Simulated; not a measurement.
```
CELL_PARAMETERS angstrom
     19.00000     0.00000     0.00000
      0.00000    18.00000     0.00000
      0.00000     0.00000     6.29115
ATOMIC_POSITIONS crystal
  C  0.34633 0.50000 0.67566
  C  0.34740 0.50000 0.91861
  C  0.38537 0.43087 0.00322
  C  0.38597 0.42978 0.24678
  C  0.38537 0.56913 0.00322
  C  0.38597 0.57022 0.24678
  C  0.42370 0.36050 0.33139
  C  0.42316 0.35953 0.57434
  C  0.42246 0.50000 0.33446
  C  0.42214 0.50000 0.58391
  C  0.42370 0.63950 0.33139
  C  0.42316 0.64047 0.57434
  C  0.46107 0.42883 0.66609
  C  0.46123 0.42911 0.91554
  C  0.46107 0.57117 0.66609
  C  0.46123 0.57089 0.91554
  C  0.50060 0.36065 0.00322
  C  0.49940 0.36065 0.24678
  C  0.50000 0.50000 0.99844
  C  0.50000 0.50000 0.25156
  C  0.50060 0.63935 0.00322
  C  0.49940 0.63935 0.24678
  C  0.53877 0.42911 0.33446
  C  0.53893 0.42883 0.58391
  C  0.53877 0.57089 0.33446
  C  0.53893 0.57117 0.58391
  C  0.57684 0.35953 0.67566
  C  0.57630 0.36050 0.91861
  C  0.57786 0.50000 0.66609
  C  0.57754 0.50000 0.91554
  C  0.57684 0.64047 0.67566
  C  0.57630 0.63950 0.91861
  C  0.61403 0.42978 0.00322
  C  0.61463 0.43087 0.24678
  C  0.61403 0.57022 0.00322
  C  0.61463 0.56913 0.24678
  C  0.65260 0.50000 0.33139
  C  0.65367 0.50000 0.57434
  H  0.31661 0.54843 0.61953
  H  0.31661 0.45157 0.61953
  H  0.29272 0.50000 0.97852
  H  0.35720 0.38067 0.94934
  H  0.33070 0.42912 0.30065
  H  0.35720 0.61933 0.94934
  H  0.33070 0.57088 0.30065
  H  0.39636 0.31052 0.27148
  H  0.36857 0.35658 0.63047
  H  0.44803 0.30814 0.63047
  H  0.39636 0.68948 0.27148
  H  0.44803 0.69186 0.63047
  H  0.36857 0.64342 0.63047
  H  0.47350 0.30979 0.94935
  H  0.52650 0.30979 0.30065
  H  0.47350 0.69021 0.94935
  H  0.52650 0.69021 0.30065
  H  0.55197 0.30814 0.61953
  H  0.63143 0.35658 0.61953
  H  0.60364 0.31052 0.97852
  H  0.55197 0.69186 0.61953
  H  0.63143 0.64342 0.61953
  H  0.60364 0.68948 0.97852
  H  0.66930 0.42912 0.94935
  H  0.64280 0.38067 0.30066
  H  0.66930 0.57088 0.94935
  H  0.64280 0.61933 0.30066
  H  0.70728 0.50000 0.27148
  H  0.68339 0.54843 0.63047
  H  0.68339 0.45157 0.63047
```

The numbers are results of PBE (plane waves to 420 eV, PAW), not measurements. Mesh 1×1×6. No spin polarisation. It repeats along c; a and b span vacuum. An idealised model, cut from the bulk lattice. Symmetry and one short period hold its shape; lower forms weren't sought.

Problem. Tabulate the two highest filled and two lowest empty levels along the axis, from the valence top.

Solution. 
```tsv
k (2π/c)	v2 (eV)	v1 (eV)	c1 (eV)	c2 (eV)
0.000	-0.47	0.00	–	–
0.042	-0.47	-0.02	–	–
0.083	-0.47	-0.07	–	–
0.125	-0.47	-0.16	–	–
0.167	-0.48	-0.28	–	–
0.208	-0.49	-0.44	–	–
0.250	-0.52	-0.52	–	–
0.292	-0.55	-0.55	–	–
0.333	-0.59	-0.59	–	–
0.375	-0.63	-0.63	–	–
0.417	-0.69	-0.69	–	–
0.458	-0.75	-0.75	–	–
0.500	-0.79	-0.79	–	–
```
A dash stands for levels within 1 eV of the vacuum level or above it.
